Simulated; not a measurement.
Charge-transition levels above the valence-band maximum in zinc-blende BN (eV), each charge state at its own geometry relaxed with PBE and evaluated with PBE, r2SCAN. Host gaps: PBE 4.46 eV, r2SCAN 4.99 eV. Set-up: 64-site cell; 2×2×2 shifted k-points; charged states image-corrected; no Hubbard U; energies good to tenths of an eV; flagged in the runs: for some of the defects a doubtful potential alignment, a strain field that reaches the edge of the cell.

```tsv
defect	PBE	r2SCAN
C on the B site (+1/0)	4.33	4.49
C interstitial started as a split pair with N (0/−1)	3.41	3.46
Ni on the B site (+1/0)	0.34	0.19
C on the B site (0/−1)	4.22	4.65
C on the B site (broken-bond start) (0/−1)	4.22	4.65
C interstitial started as a split pair with N (+1/0)	1.72	1.99
C on the B site (broken-bond start) (+1/0)	4.33	4.49
```

PBE less r2SCAN: over the 7 rows with both numbers (drawn at random from the settled rows of this host; unsettled states are left out; both starts of C on the B site relax to the same states, so its two levels count twice), mean -0.19 eV, median -0.17 eV, mean size 0.24 eV, from -0.43 to 0.15 eV.
